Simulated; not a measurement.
The reference is SrTe in the rock salt structure (space group Fm-3m, No. 225).

```
CELL_PARAMETERS angstrom
      0.00000     3.35951     3.35951
      3.35951     0.00000     3.35951
      3.35951     3.35951     0.00000
ATOMIC_POSITIONS crystal
  Sr 0.00000 0.00000 0.00000
  Te 0.50000 0.50000 0.50000
```

Cartesian axes are those of the cell as printed.

Level of theory: Kohn–Sham DFT with the PBE functional, run with PAW and 420 eV plane waves, spin-orbit coupling left out.

It is then changed as follows: uniaxial strain ε_zz = +1.50 %, all other strain components held at zero; the atoms relax in the strained cell.

### Question
Predict the stress tensor and what it implies for the stiffness.

### Answer
Stress of the strained cell less that of the base (GPa, compression positive):
```
  -0.16    0.00    0.00
   0.00   -0.16    0.00
   0.00    0.00   -1.02
```

Then −Δσ_ii/ε with ε = 0.0150 gives secant stiffness values (nonlinear terms included at this strain): C33 ≈ 68 GPa.

No phonon test of stability was made.
